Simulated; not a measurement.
**Response to strain in Cs2AgBiBr6**

The parent structure is Cs$_{2}$AgBiBr$_{6}$ (space group Fm-3m, No. 225; a = 10.9963 Å). Axes: x, y, z lie along the cube axes.

Strains are applied to the cell and any free atomic positions relax; under biaxial strain the out-of-plane vector relaxes too.

Level of theory: LDA, PAW, cutoff 420 eV, no SOC.

Notes on the quantities. pressure: mean of the normal stresses, compression positive; energy relative to the base: free energy F.

```json
[
 {"change": "base", "shortest interatomic distance": "2.689 Å", "pressure": "-0.01 GPa", "energy relative to the base": "0 meV/atom", "out-of-plane strain": "–"},
 {"change": "biaxial strain +0.63 %, plane normal [111], relaxed out of plane", "shortest interatomic distance": "2.694 Å", "pressure": "-0.15 GPa", "energy relative to the base": "+0.3 meV/atom", "out-of-plane strain": "-0.83 %"},
 {"change": "biaxial strain +1.25 %, plane normal [111], relaxed out of plane", "shortest interatomic distance": "(withheld)", "pressure": "(withheld)", "energy relative to the base": "(withheld)", "out-of-plane strain": "(withheld)"},
 {"change": "biaxial strain +1.88 %, plane normal [111], relaxed out of plane", "shortest interatomic distance": "2.705 Å", "pressure": "-0.42 GPa", "energy relative to the base": "+2.5 meV/atom", "out-of-plane strain": "-2.39 %"},
 {"change": "biaxial strain +2.50 %, plane normal [111], relaxed out of plane", "shortest interatomic distance": "2.711 Å", "pressure": "-0.55 GPa", "energy relative to the base": "+4.4 meV/atom", "out-of-plane strain": "-3.13 %"}
]
```

**Question.** Complete the table.

**Answer.** 
- biaxial strain +1.25 %, plane normal [111], relaxed out of plane, shortest interatomic distance: 2.699 Å
- biaxial strain +1.25 %, plane normal [111], relaxed out of plane, pressure: -0.28 GPa
- biaxial strain +1.25 %, plane normal [111], relaxed out of plane, energy relative to the base: +1.1 meV/atom
- biaxial strain +1.25 %, plane normal [111], relaxed out of plane, out-of-plane strain: -1.62 %

Stability against distortions was not tested.
